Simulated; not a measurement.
**CdTe: thickness series**

Consider CdTe in the zinc blende structure (space group F-43m, No. 216; a = 6.6180 Å). Axes: x, y, z lie along the cube axes.

Free-standing slabs (2 atom(s) a layer) normal to [110] with 15 Å of vacuum; in-plane cell held at bulk.

Computed with plane-wave PAW DFT at the PBE level (unnamed code 420 eV), spin-orbit coupling left out.

Candidates:
(a) 1 layer
(b) 2 layers
(c) 6 layers
(d) 5 layers

For the base:

| Quantity | Value |
|---|---|
| Band gap | 0.59 eV |

Task: Order them by band gap, highest first.

Result: (b) 2 layers (1.94 eV), (a) 1 layer (1.44 eV), (d) 5 layers (1.25 eV), (c) 6 layers (1.16 eV)

Spin-orbit coupling, missing from the scalar runs, can matter with Te. Semilocal Kohn–Sham gaps tend to fall short of experiment. No phonon test of stability was made.
